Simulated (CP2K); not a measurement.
## CP2K run on Na₂Te (I4mm, 3 atoms in the cell): self-consistent single point

Computed with LDA (Pade form), GPW, DZVP-MOLOPT-SR-GTH basis, GTH-PADE potentials (GTH_POTENTIALS) (CP2K 2026.2).

Input:

```
&GLOBAL
  PROJECT calc
  RUN_TYPE ENERGY_FORCE
  PRINT_LEVEL LOW
&END GLOBAL
&FORCE_EVAL
  METHOD Quickstep
  STRESS_TENSOR ANALYTICAL
  &DFT
    BASIS_SET_FILE_NAME BASIS_MOLOPT
    POTENTIAL_FILE_NAME GTH_POTENTIALS
    &QS
      METHOD GPW
      EPS_DEFAULT 1E-11
    &END QS
    &MGRID
      CUTOFF 950
      REL_CUTOFF 60
      NGRIDS 5
    &END MGRID
    &SCF
      SCF_GUESS ATOMIC
      EPS_SCF 1E-6
      MAX_SCF 100
      ADDED_MOS 5
      &DIAGONALIZATION
        ALGORITHM STANDARD
      &END DIAGONALIZATION
      &MIXING
        METHOD BROYDEN_MIXING
        ALPHA 0.4
        NBUFFER 8
      &END MIXING
      &SMEAR ON
        METHOD FERMI_DIRAC
        ELECTRONIC_TEMPERATURE [K] 232.09
      &END SMEAR
    &END SCF
    &KPOINTS
      SCHEME MONKHORST-PACK 3 3 3
    &END KPOINTS
    &XC
      &XC_FUNCTIONAL PADE
      &END XC_FUNCTIONAL
    &END XC
    &PRINT
      &MO
        EIGENVALUES T
        OCCUPATION_NUMBERS T
        NDIGITS 8
        FILENAME mo
        &EACH
          QS_SCF 0
        &END EACH
        ADD_LAST NUMERIC
      &END MO
      &MULLIKEN OFF
      &END MULLIKEN
    &END PRINT
  &END DFT
  &SUBSYS
    &CELL
      A 5.15322300 0.00000000 0.00000000
      B 2.57661200 4.46282200 0.00000000
      C 2.57661200 1.48760700 4.20758900
      PERIODIC XYZ
    &END CELL
    &COORD
      Na       2.57661175     1.48760725     1.05189725
      Na       7.72983525     4.46282175     3.15569175
      Te       0.03535626     0.02041295    -0.02886827
    &END COORD
    &KIND Na
      BASIS_SET DZVP-MOLOPT-SR-GTH-q9
      POTENTIAL GTH-PADE-q9
    &END KIND
    &KIND Te
      BASIS_SET DZVP-MOLOPT-SR-GTH-q6
      POTENTIAL GTH-PADE-q6
    &END KIND
  &END SUBSYS
  &PRINT
    &FORCES ON
    &END FORCES
    &STRESS_TENSOR ON
    &END STRESS_TENSOR
  &END PRINT
&END FORCE_EVAL
```

Output (repeated stretches shortened):

```
 GLOBAL| Method name                                                        CP2K
 GLOBAL| Project name                                                       calc
 GLOBAL| Run type                                                   ENERGY_FORCE

 TOTAL NUMBERS AND MAXIMUM NUMBERS

  Total number of            - Atomic kinds:                                   2
                             - Atoms:                                          3
                             - Shell sets:                                     3
                             - Shells:                                        15
                             - Primitive Cartesian functions:                 19
                             - Cartesian basis functions:                     32
                             - Spherical basis functions:                     31

  Maximum angular momentum of- Orbital basis functions:                        2
                             - Local part of the GTH pseudopotential:          2
                             - Non-local part of the GTH pseudopotential:      4

 SCF PARAMETERS         Density guess:                                    ATOMIC
                        max_scf:                                             100
                        max_diis:                                              4
                        eps_scf:                                        1.00E-06
                        eps_diis:                                       1.00E-01
                        eps_eigval:                                     1.00E-05
                        level_shift [a.u.]:                             0.000000
                        added MOs                                         5    0
                        Mixing method:                            BROYDEN_MIXING
                                                charge density mixing in g-space
                        Smear method:                                FERMI_DIRAC
                        Electronic temperature [K]:                        232.1
                        Electronic temperature [a.u.]:                  7.35E-04
                        Accuracy threshold:                             1.00E-10
                        No outer SCF

 Extrapolation method: initial_guess

 Number of electrons:                                                         24
 Number of occupied orbitals:                                                 12
 Number of molecular orbitals:                                                17

 Number of orbital functions:                                                 31
 Number of independent orbital functions:                                     31

 SCF WAVEFUNCTION OPTIMIZATION

  Step     Update method      Time    Convergence         Total energy    Change
     1 NoMix/Diag. 0.40E+00      -     2.01259326      -103.8078191297 -1.04E+02
     2 Broy./Diag. 0.40E+00      -     0.09487291      -103.3605143747  4.47E-01
     3 Broy./Diag. 0.40E+00      -     0.07000531      -103.6591796720 -2.99E-01
     4 Broy./Diag. 0.40E+00      -     0.00333963      -103.7794748735 -1.20E-01
     5 Broy./Diag. 0.40E+00      -     0.00128291      -103.7812378040 -1.76E-03
     6 Broy./Diag. 0.40E+00      -     0.00037315      -103.7729138939  8.32E-03
     7 Broy./Diag. 0.40E+00      -     0.00002994      -103.7705849336  2.33E-03
     8 Broy./Diag. 0.40E+00      -     0.00001649      -103.7709936637 -4.09E-04
     9 Broy./Diag. 0.40E+00      -     0.00000177      -103.7711141049 -1.20E-04
    10 Broy./Diag. 0.40E+00      -     0.00000013      -103.7711201691 -6.06E-06

  *** SCF run converged in    10 steps ***

  Electronic density on regular grids:        -23.9999999975        0.0000000025
  Core density on regular grids:               23.9999999998       -0.0000000002
  Total charge density on r-space grids:        0.0000000023
  Total charge density g-space grids:           0.0000000023

  Overlap energy of the core charge distribution:               0.00000000000000
  Self energy of the core charge distribution:               -271.54689955972447
  Core Hamiltonian energy:                                     71.85578029813323
  Hartree energy:                                             111.71825312244204
  Exchange-correlation energy:                                -15.79825402992286
  Electronic entropic energy:                                  -0.00000000000000
  Fermi energy:                                                 0.06941916891271

  Total energy:                                              -103.77112016907206
  Total energy (extrapolated to T->0):                       -103.77112016907206

 ENERGY| Total FORCE_EVAL ( QS ) energy [hartree]           -103.771119730848810

 FORCES| Atomic forces [hartree/bohr]
 FORCES|   Atom     x               y               z               |f|
 FORCES|      1  6.82165969E-04  3.93851000E-04 -5.56986506E-04   9.64729489E-04
 FORCES|      2  6.82172545E-04  3.93849578E-04 -5.56991480E-04   9.64736430E-04
 FORCES|      3 -1.36333474E-03 -7.87121049E-04  1.11315767E-03   1.92804594E-03
 FORCES| Sum     1.00377623E-06  5.79529438E-07 -8.20319011E-07
 FORCES| Total atomic force                                       1.41998041E-06

 STRESS| Analytical stress tensor [bar]
 STRESS|                        x                   y                   z
 STRESS|      x       -9.20916106542E+03  -3.54775692098E+01   5.02263689899E+01
 STRESS|      y       -3.54775692098E+01  -9.16822630455E+03   2.90070480599E+01
 STRESS|      z        5.02263689899E+01   2.90070480599E+01  -9.18870806127E+03
 STRESS| 1/3 Trace                                            -9.18869847708E+03
```

The run converged in 10 iterations.

The starting cell comes from a database of computed structures (which also holds hypothetical and non-ambient phases and stackings), without a prior relaxation at this level. Its lattice was rescaled by up to half a per cent. One atom was moved a little off its site on purpose. Values carry the incompleteness of an atom-centred basis.
